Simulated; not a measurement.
```
CELL_PARAMETERS angstrom
      7.58446    -2.83903     0.00000
      7.58446     2.83903     0.00000
      0.00000     0.00000     5.32723
ATOMIC_POSITIONS crystal
  Si 0.67568 0.32432 0.80816
  Si 0.32432 0.67568 0.30816
  Bi 0.61820 0.04905 0.23291
  Bi 0.38180 0.95095 0.73291
  Bi 0.95095 0.38180 0.23291
  Bi 0.04905 0.61820 0.73291
  O  0.26537 0.23747 0.01256
  O  0.73463 0.76253 0.51256
  O  0.76253 0.73463 0.01256
  O  0.23747 0.26537 0.51256
  O  0.73206 0.08535 0.82746
  O  0.26794 0.91465 0.32746
  O  0.91465 0.26794 0.82746
  O  0.08535 0.73206 0.32746
  O  0.48045 0.51955 0.04397
  O  0.51955 0.48045 0.54397
```

No spin polarisation.

The values are results of PBEsol (PAW; 420 eV plane waves; spin-orbit coupling left out), not measurements. Settings: 5×5×5 k-points, 0.05 eV Fermi–Dirac smearing.

**Question.** Predict the space group, electron mass and stress.

**Answer.** 
* **Space group**: Cmc2_1 (No. 36)
* **Electron mass**: 1.2 mₑ along x, 0.33 mₑ across (at Γ)
* **Stress (xx, yy, zz, yz, xz, xy; compression positive)**: (-1.82, -4.67, -0.67, 0.00, 0.00, 0.00) GPa

With Bi present, leaving out spin-orbit coupling can change the band edges. The levels and masses belong to the bands next to the band gap. The cells carry an imposed strain or load. Effective masses come from finite differences of ±0.01 Å⁻¹. Stability against distortions was not tested. The cell was made from Bi$_{2}$SiO$_{5}$ (space group Cmc2_1, No. 36; a cell from a computed database, its experimental status unchecked) by this change: uniaxial strain ε_yy = +3.60 %.
